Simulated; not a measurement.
Short convergence ladders for a (100) slab of KVF3 (cut from a parent of space group no. 221; 10 atoms in the cell)

```
CELL_PARAMETERS angstrom
      4.15001     0.00000     0.00000
      0.00000     4.15001     0.00000
      0.00000     0.00000    20.22501
ATOMIC_POSITIONS crystal
  K  0.00000 0.00000 0.44870
  V  0.50000 0.50000 0.34611
  F  0.50000 0.50000 0.44870
  F  0.00000 0.50000 0.34611
  F  0.50000 0.00000 0.34611
  K  0.00000 0.00000 0.65389
  V  0.50000 0.50000 0.55130
  F  0.50000 0.50000 0.65389
  F  0.00000 0.50000 0.55130
  F  0.50000 0.00000 0.55130
```
Moments meant for the start (each program seeds them in its own way; μB, in the order of the atoms K V F F F K V F F F): 0.0 2.0 0.0 0.0 0.0 0.0 2.0 0.0 0.0 0.0.

Base method: LDA (PW92), default PAW files made with PBE (plane waves).

Base settings: basis.ecutwfc = 420 eV; kpoints.mp_grid.grid = 3 3 1; hamiltonian.xc = lda; hamiltonian.pseudopotentials = {kind: paw} (the program's default PAW files); magnetization.spin_polarized = true; scf.occupations.method = fermi_dirac; scf.occupations.width = 0.01 eV.

The count of work is k-points × plane waves × bands × iterations; it is no time. Core times come from one kind of shared machine, to one figure; runs under 30 s give none.

**The vacuum**

The mesh stays at the base's, so the ladder's end is converged at best in this setting alone.

Only quantities that move along the ladder and can be compared are tabulated.

These are the values that this program gave, and no reference: magnetic slabs can end in a higher state.

```csv
vacuum between outermost atoms (Å),free energy less the last step's (meV/atom),largest difference of a force vector from the last step's (eV/Å),net moment (μB/atom),count of work / last,core time / last (rough)
3.0,-53.10,0.509,0.015,0.17,–
4.0,-18.75,0.868,0.600,0.15,–
5.0,-9.94,0.393,0.020,0.19,–
6.0,-6.11,0.264,0.016,0.20,–
7.0,-4.10,0.176,0.014,0.38,0.6
10.0,-1.48,0.085,0.009,0.30,–
14.0,-0.49,0.075,0.008,0.55,0.7
20.0,-0.10,0.021,0.006,0.69,0.6
30.0,0.00,0.000,0.005,1.0,1
```

The step at 4.0 Å ended in another magnetic state, with a net moment of 0.600 μB/atom. All the others ended with almost none, though the V moments were started parallel. The jump in the moment is thus no measure of convergence with vacuum, and the energy and forces of that step mix the change of state with the effect of the vacuum.

Smallest vacuum between outermost atoms (Å) that holds the forces within 0.01 eV/Å: not settled: the last two steps still differ by 0.021 eV/Å, over half the tolerance, so the ladder does not show it.

Smallest vacuum between outermost atoms (Å) that holds the free energy within 5 meV/atom of the last step, with all finer ones: 7.0, at 0.38 of the last step's count of work; the step before is off by 6.1 meV/atom.

**The k-point mesh**

Only quantities that move along the ladder and can be compared are tabulated.

These are the values that this program gave, and no reference: magnetic slabs can end in a higher state.

| kpoints.mp_grid.grid | free energy less the last step's (meV/atom) | largest difference of a force vector from the last step's (eV/Å) | count of work / last | core time / last (rough) |
|---|---|---|---|---|
| 2 2 1 | 13.07 | 0.320 | 0.16 | – |
| 3 3 1 | 3.49 | 0.246 | 0.20 | 0.3 |
| 4 4 1 | 0.21 | 0.031 | 0.32 | 0.3 |
| 5 5 1 | -0.16 | 0.036 | 0.27 | 0.3 |
| 6 6 1 | 0.04 | 0.023 | 0.45 | 0.4 |
| 7 7 1 | 0.04 | 0.036 | 0.45 | 0.5 |
| 9 9 1 | -0.06 | 0.024 | 0.65 | 0.7 |
| 11 11 1 | 0.00 | 0.000 | 1.0 | 1 |

Coarsest kpoints.mp_grid.grid that holds the free energy within 2 meV/atom of the last step, with all finer ones: 4 4 1, at 0.32 of the last step's count of work and about 0.3 of the last step's time; the step before is off by 3.5 meV/atom.

Coarsest kpoints.mp_grid.grid that holds the forces within 0.02 eV/Å: not settled: the last two steps still differ by 0.024 eV/Å, over half the tolerance, so the ladder does not show it.

On the base run: the starting cell comes from a database of computed structures (which also holds hypothetical and non-ambient phases and stackings), without a prior relaxation at this level. The slab is cut from that crystal, and its faces are unrelaxed. Its lattice was rescaled by up to half a per cent. The magnetic order is the one reached from the typed start; others were not searched systematically. The program warned that a starting moment was not kept. The two faces of this cut differ, and no dipole correction was used. Without a gap this mesh is coarse (it stands for a supercell whose shortest in-plane vector is 12 Å).

Keys are those of the program.
